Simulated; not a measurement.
```yaml
crystal:
  lattice:
    - [4.21475, 0.00000, 0.00000]
    - [0.00000, 5.95575, 0.00000]
    - [0.00000, 0.00000, 29.66252]
  atoms:
    - { symbol: Al, position: [0.00000, 0.01658, 0.00040] }
    - { symbol: As, position: [0.50000, 0.25102, 0.99914] }
    - { symbol: Al, position: [0.50000, 0.51216, 0.06531] }
    - { symbol: As, position: [0.00000, 0.75275, 0.06584] }
    - { symbol: Al, position: [0.00000, 0.01044, 0.13254] }
    - { symbol: As, position: [0.50000, 0.25366, 0.13221] }
    - { symbol: Al, position: [0.50000, 0.51006, 0.19937] }
    - { symbol: As, position: [0.00000, 0.75357, 0.19937] }
    - { symbol: Al, position: [0.00000, 0.01044, 0.26621] }
    - { symbol: As, position: [0.50000, 0.25366, 0.26654] }
    - { symbol: Al, position: [0.50000, 0.51216, 0.33344] }
    - { symbol: As, position: [0.00000, 0.75275, 0.33291] }
    - { symbol: Al, position: [0.00000, 0.01658, 0.39835] }
    - { symbol: As, position: [0.50000, 0.25102, 0.39961] }
    - { symbol: Ga, position: [0.50000, 0.48457, 0.46991] }
    - { symbol: Sb, position: [0.00000, 0.75102, 0.47147] }
    - { symbol: Ga, position: [0.00000, 0.98532, 0.54770] }
    - { symbol: Sb, position: [0.50000, 0.24836, 0.54678] }
    - { symbol: Ga, position: [0.50000, 0.48647, 0.62304] }
    - { symbol: Sb, position: [0.00000, 0.74801, 0.62360] }
    - { symbol: Ga, position: [0.00000, 0.98712, 0.69937] }
    - { symbol: Sb, position: [0.50000, 0.24858, 0.69937] }
    - { symbol: Ga, position: [0.50000, 0.48647, 0.77571] }
    - { symbol: Sb, position: [0.00000, 0.74801, 0.77515] }
    - { symbol: Ga, position: [0.00000, 0.98532, 0.85104] }
    - { symbol: Sb, position: [0.50000, 0.24836, 0.85197] }
    - { symbol: Ga, position: [0.50000, 0.48457, 0.92884] }
    - { symbol: Sb, position: [0.00000, 0.75102, 0.92728] }
```

The numbers are results of PBE (plane waves to 420 eV, PAW), not measurements. Scalar-relativistic, without spin–orbit coupling; with elements this heavy it can move edges by tenths of an eV. Its k-point mesh 7×5×1, Fermi–Dirac width 0.01 eV.

Problem. This cell holds two materials in layers. Name them, and give its gap.

Solution. A (110) superlattice of 7 layers of AlAs and 7 of GaSb (both in the zinc blende type), in-plane lattice that of InP; the cell holds Al7As7Ga7Sb7.
- strain of bulk AlAs held on this lattice, in plane and along the normal: +4.05 and +3.97 %, then -1.87 %
- strain of bulk GaSb held on this lattice, in plane and along the normal: -4.09 and -4.17 %, then +2.89 %
- PBE gap of the superlattice over the mesh and listed points off it: under 0.05 eV
